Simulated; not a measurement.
The parent structure is K in the bcc (W type) structure (space group Im-3m, No. 229; a = 5.288 Å; relaxed with 0.1 eV smearing). Axes: x, y, z lie along the cube axes.

Structures relaxed with the program, PBE, PAW, cutoff 420 eV, no spin-orbit coupling.

Base:

Simulated powder pattern, Co Kα, λ = 1.79026 Å (kinematic, ideal powder, no thermal factors, no anomalous dispersion; the 8 strongest lines at most, above 2 %, up to 2θ = 90°):

| 2θ (°) | I/Imax (%) | hkl |
|---|---|---|
| 27.70 | 100 | (110) |
| 39.58 | 18 | (200) |
| 48.99 | 38 | (211) |
| 57.21 | 11 | (220) |
| 64.73 | 15 | (310) |
| 71.80 | 3.6 | (222) |
| 78.60 | 16 | (321) |

Perturbation: biaxial strain −1.00 %, plane normal [001], relaxed out of plane (Cartesian); in-plane vectors clamped, the third vector and the atoms free.

**Question.** Predict the new powder pattern.

**Answer.** 
Simulated powder pattern, Co Kα, λ = 1.79026 Å (kinematic, ideal powder, no thermal factors, no anomalous dispersion; the 8 strongest lines at most, above 2 %, up to 2θ = 90°):

```
2θ (°)  d (Å)  I/Imax (%)    hkl
------  -----  ----------  -----
27.60   3.753         100  (101)
27.99   3.702          48  (110)
38.85   2.691         9.6  (002)
39.99   2.618          18  (200)
48.56   2.177          19  (112)
49.28   2.147          37  (211)
56.98   1.876          11  (202)
77.89   1.424         8.3  (213)
```

The indices refer to the base's conventional cell; one index is shown for lines that coincide. The space group is now I4/mmm (No. 139).

No phonon test of stability was made.
